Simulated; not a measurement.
**A computed series for MoP: response to strain**

The parent structure is MoP (space group P-6m2, No. 187).

```
MoP
1.0
    3.24080     0.00000     0.00000
   -1.62040     2.80662     0.00000
    0.00000     0.00000     3.19537
Mo P
1 1
Direct
  0.00000   0.00000   0.00000
  0.66667   0.33333   0.50000
```

Cartesian axes are those of the cell as printed.

Strains are applied to the cell and any free atomic positions relax; under biaxial strain the out-of-plane vector relaxes too; under stress the whole cell relaxes.

Method: Kohn–Sham DFT with the PBE functional, run with PAW and 420 eV plane waves, no spin-orbit coupling.

Notes on the quantities. pressure: mean of the normal stresses, compression positive; energy relative to the base: free energy F.

```csv
variant,pressure,volume per atom,energy relative to the base
base,0.0 GPa,14.53 Å³,0 meV/atom
"biaxial strain −1.94 %, plane normal [001], relaxed out of plane",…,…,–
isotropic strain +5.35 %,-24.5 GPa,16.99 Å³,+0.217 eV/atom
uniaxial strain ε_xx = −0.93 %,1.9 GPa,14.40 Å³,…
tensor shear ε_xz = −1.33 %,0.2 GPa,14.53 Å³,…
"uniaxial stress, 1 GPa tension along z",–,14.55 Å³,+0.1 meV/atom
```

Q: Complete the table.

A: 
- biaxial strain −1.94 %, plane normal [001], relaxed out of plane, pressure: 5.1 GPa
- biaxial strain −1.94 %, plane normal [001], relaxed out of plane, volume per atom: 14.15 Å³
- uniaxial strain ε_xx = −0.93 %, energy relative to the base: +1.4 meV/atom
- tensor shear ε_xz = −1.33 %, energy relative to the base: +5.4 meV/atom

Without a gap, meshes like the base's 16×16×15 leave anisotropic stresses uncertain by several tenths of a GPa, and small strain energies with them. Beyond what the load breaks, stability against distortions was not tested. All final runs are without spin polarisation. An odd electron count without spin: MoP.
